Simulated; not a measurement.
**Step by step: reaction energy**

Subject: the reaction energy. Reaction: 1/2 SnO2 (rutile) + H2 (gas) → 1/2 Sn (white tin) + H2O (gas). Negative: the products are lower in energy.

SnO2 (rutile, P4₂/mnm), 6 atoms in the cell. Conventional cell: a = b = 4.827 Å, c = 3.238 Å, α = β = γ = 90.00°.

The program with PAW potentials; structures come from PBE relaxations, nuclei static, no net charge. The program runs with its PAW set soft_1. Other levels take these structures. The lattices are those relaxed with PBE, so at other levels the solids can be strained, which adds to the spread. A dispersion term (D3(BJ), or D4 for r2SCAN) was computed beside these levels and is taken off wherever the name lacks it. Spin-orbit coupling is left out.

Total energies of the cells in eV, at zero smearing width. They compare only within one column; the weights balance every element.

```json
[
 {"cell": "Sn (white tin)", "atoms": "2", "weight": "+1", "r2SCAN": "-12077.15274", "RPBE": "-12065.59299"},
 {"cell": "SnO2 (rutile)", "atoms": "6", "weight": "−1", "r2SCAN": "-14352.49346", "RPBE": "-14342.13530"},
 {"cell": "H2O (gas)", "atoms": "3", "weight": "+4", "r2SCAN": "-600.36932", "RPBE": "-601.38753"},
 {"cell": "H2 (gas)", "atoms": "2", "weight": "−4", "r2SCAN": "-31.88931", "RPBE": "-32.07063"}
]
```

r2SCAN: (-12077.15274) − (-14352.49346) + 4 × (-600.36932) − 4 × (-31.88931) = 1.421 eV; dividing by 4 gives 0.36 eV.

RPBE: (-12065.59299) − (-14342.13530) + 4 × (-601.38753) − 4 × (-32.07063) = -0.725 eV; dividing by 4 gives -0.18 eV.

What follows from the r2SCAN value: Per mole of the reaction as written, 0.355 eV × 96.485 = 34.3 kJ.
